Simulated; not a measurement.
## Short convergence ladders for SiSbPt5 (P4mm, 7 atoms in the cell)

```
SiSbPt5
1.0
    3.91277     0.00000     0.00000
    0.00000     3.91277     0.00000
    0.00000     0.00000     7.48421
Si Sb Pt
1 1 5
Direct
  0.50000   0.50000   0.00668
  0.00000   0.00000   0.50000
  0.00000   0.00000   0.00000
  0.50000   0.00000   0.74882
  0.50000   0.00000   0.25118
  0.00000   0.50000   0.74882
  0.00000   0.50000   0.25118
```

Base method: LDA (PW92), default PAW files made with PBE (plane waves).

Base settings: basis.ecutwfc = 30.9 Ry; kpoints.mp_grid.grid = 9 9 5; hamiltonian.xc = lda; hamiltonian.pseudopotentials = {kind: paw} (the program's default PAW files); scf.occupations.method = gaussian; scf.occupations.width = 0.0073 Ry.

The count of work is k-points × plane waves × bands × iterations; it is no time. 

**The k-point mesh at a smearing width of 0.02 eV**

In this ladder: scf.occupations.width = 0.0015 Ry.

Only quantities that move along the ladder and can be compared are tabulated.

```csv
kpoints.mp_grid.grid,free energy less the last step's (meV/atom),pressure (GPa),largest difference of a force vector from the last step's (eV/Å),count of work / last
3 3 2,43.41,-2.76,0.121,0.028
4 4 2,-12.36,-4.10,0.072,0.027
4 4 3,-3.20,-4.04,0.071,0.045
6 6 4,2.16,-3.78,0.038,0.095
9 9 5,0.38,-3.80,0.006,0.11
14 14 7,-0.09,-3.71,0.002,0.36
20 20 11,0.00,-3.69,0.000,1.0
```

Coarsest kpoints.mp_grid.grid that holds the free energy within 0.5 meV/atom of the last step, with all finer ones: 9 9 5, at 0.11 of the last step's count of work; the step before is off by 2.2 meV/atom.

Coarsest kpoints.mp_grid.grid that holds the forces within 0.02 eV/Å of the last step, with all finer ones: 9 9 5, at 0.11 of the last step's count of work; the step before is off by 0.038 eV/Å.

Coarsest kpoints.mp_grid.grid that holds the pressure within 0.5 GPa of the last step, with all finer ones: 4 4 2, at 0.027 of the last step's count of work; the step before is off by 0.92 GPa.

**The width of Fermi-Dirac smearing**

In this ladder: kpoints.mp_grid.grid = 15 15 8; scf.occupations.method = fermi_dirac.

Narrow widths need finer meshes than wide ones, so the last steps can hold mesh noise.

Only quantities that move along the ladder and can be compared are tabulated; pressure and forces are left out, as mesh noise rules them at narrow widths.

| scf.occupations.width | free energy less the last step's (meV/atom) | energy extrapolated to zero width less the last step's (meV/atom) |
|---|---|---|
| 0.0735 Ry | -902.88 | 61.99 |
| 0.0367 Ry | -193.39 | 18.10 |
| 0.022 Ry | -60.01 | 2.38 |
| 0.0147 Ry | -22.33 | -0.15 |
| 0.0073 Ry | 0.00 | 0.00 |

Widest scf.occupations.width that holds the energy extrapolated to zero width within 0.5 meV/atom of the last step, with all finer ones: 0.0147 Ry; the step before is off by 2.4 meV/atom.

Widest scf.occupations.width that holds the free energy within 5 meV/atom: not settled: the last two steps still differ by 22 meV/atom, over half the tolerance, so the ladder does not show it.

The extrapolation to zero width removes most of the smearing's effect on the energy.

**The mesh under tetrahedron occupations**

In this ladder: scf.occupations.method = tetrahedron; scf.occupations.width = default.

Only quantities that move along the ladder and can be compared are tabulated.

```csv
kpoints.mp_grid.grid,free energy less the last step's (meV/atom),pressure (GPa),largest difference of a force vector from the last step's (eV/Å),count of work / last
4 4 2,-10.33,-3.84,0.014,0.031
5 5 3,2.30,-3.89,0.043,0.035
6 6 3,0.54,-3.72,0.019,0.058
7 7 4,-2.34,-3.77,0.004,0.077
8 8 5,-0.22,-3.70,0.004,0.11
13 13 7,-0.37,-3.72,0.003,0.28
20 20 11,0.00,-3.71,0.000,1.0
```

Coarsest kpoints.mp_grid.grid that holds the free energy within 2 meV/atom of the last step, with all finer ones: 8 8 5, at 0.11 of the last step's count of work; the step before is off by 2.3 meV/atom.

Coarsest kpoints.mp_grid.grid that holds the pressure within 0.1 GPa of the last step, with all finer ones: 6 6 3, at 0.058 of the last step's count of work; the step before is off by 0.18 GPa.

On the base run: the starting cell comes from a database of computed structures (which also holds hypothetical and non-ambient phases and stackings), without a prior relaxation at this level. Its lattice was rescaled by up to half a per cent. One atom was moved a little off its site on purpose. Spin polarisation is off. In the base run, with a pressure of about -4 GPa the cell is away from its equilibrium volume at this level. The program's pressure includes its estimate of the finite-basis (Pulay) stress.

Left out of this page: 2 runs of the series outside the window shown, repeating another row's setting, or not comparable.

Keys are those of the program.
